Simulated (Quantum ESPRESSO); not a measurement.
# Habitual settings against a tight run: ZnF₂ (P4_2/mnm, 6 atoms in the cell)

Self-consistent single point.

```yaml
crystal:
  lattice:
    - [4.75608, 0.00000, 0.00000]
    - [0.00000, 4.75608, 0.00000]
    - [0.00000, 0.00000, 3.16829]
  atoms:
    - { symbol: Zn, position: [0.50000, 0.50000, 0.50000] }
    - { symbol: Zn, position: [0.00000, 0.00000, 0.00000] }
    - { symbol: F, position: [0.69686, 0.69686, 0.00000] }
    - { symbol: F, position: [0.30314, 0.30314, 0.00000] }
    - { symbol: F, position: [0.80314, 0.19686, 0.50000] }
    - { symbol: F, position: [0.19686, 0.80314, 0.50000] }
```

Level of theory: PBEsol, PseudoDojo standard norm-conserving (PBESOL) pseudopotentials (plane waves; Quantum ESPRESSO).

Base settings: ecutwfc = 85 Ry; occupations = smearing; smearing = gaussian; degauss = 0.0036749 Ry; potentials = {Zn: Zn.upf, F: F.upf}; K_POINTS = automatic 5 5 7 0 0 0; conv_thr = 1e-10 Ry; mixing_beta = 0.7.

Tight run (finer mesh or higher cutoff; not a proven limit): ecutwfc: 85 Ry → 119 Ry; conv_thr: 1e-10 Ry → 7.3e-11 Ry; K_POINTS: automatic 5 5 7 0 0 0 → automatic 7 7 10 0 0 0. It gave top of the valence band (on the code's own zero) 4.70 eV; gap on the k-point mesh 3.50 eV; pressure -3.81 GPa; largest force (vector length) 0.088 eV/Å.

Quick runs, as changes from the base:
- A: the base itself
- B: smearing: gaussian → fermi-dirac; degauss: 0.0036749 Ry → 0.0099958 Ry; K_POINTS: automatic 5 5 7 0 0 0 → automatic 4 4 4 0 0 0
- C: ecutwfc: 85 Ry → 68 Ry; degauss: 0.0036749 Ry → 0.036749 Ry; conv_thr: 1e-10 Ry → 7.3e-06 Ry; K_POINTS: automatic 5 5 7 0 0 0 → automatic 2 2 2 0 0 0; potentials: PseudoDojo standard norm-conserving (LDA) [LDA (PW92)]
- D: ecutwfc: 85 Ry → 68 Ry; K_POINTS: automatic 5 5 7 0 0 0 → automatic 6 6 6 1 1 1
- E: ecutwfc: 85 Ry → 42 Ry; smearing: gaussian → marzari-vanderbilt; degauss: 0.0036749 Ry → 0.036749 Ry; K_POINTS: automatic 5 5 7 0 0 0 → automatic 4 4 4 1 1 1
- F: ecutwfc: 85 Ry → 51 Ry; smearing: gaussian → marzari-vanderbilt; degauss: 0.0036749 Ry → 0.0099958 Ry; conv_thr: 1e-10 Ry → 7.3e-05 Ry; K_POINTS: automatic 5 5 7 0 0 0 → automatic 3 3 3 0 0 0

Dashes: energy of C, another energy zero; pressure of C, F, not trusted under this conv_thr with d or f elements; time of C, E, F, under 30 s.

Gaps are read on each run's own mesh, which may miss the band edges.

† marks runs with another functional, U, potentials or spin treatment: their distance from the tight run is not a convergence error alone.

The count of work is k-points × plane waves × bands × iterations; it is no time. Core times come from one kind of shared machine and are given to one figure; runs under 30 s give none.

The starting cell comes from a database of computed structures (which also holds hypothetical and non-ambient phases and stackings), without a prior relaxation at this level. Its lattice was rescaled by a random factor within 2.5 % of one. In the base run, with a pressure of about -4 GPa the cell is away from its equilibrium volume at this level.

| run | energy less tight (meV/atom) | pressure less tight (GPa) | largest miss in a force vector (eV/Å) | gap on the mesh less tight (eV) | count of work / tight | core time / tight (rough) |
|---|---|---|---|---|---|---|
| A | 0.3 | 0.00 | 0.000 | 0.000 | 0.24 | 0.2 |
| B | 0.5 | 0.00 | 0.001 | 0.000 | 0.18 | 0.1 |
| C† | – | – | 0.008 | -0.104 | 0.029 | – |
| D | 54.6 | -9.75 | 0.001 | 0.465 | 0.13 | 0.09 |
| E | 13254.7 | -751.93 | 0.003 | 0.849 | 0.021 | – |
| F | 2912.5 | – | 0.034 | -0.041 | 0.016 | – |

Among the runs at the tight run's level, the energy misses run from 0.3 to 13254.7 meV/atom.
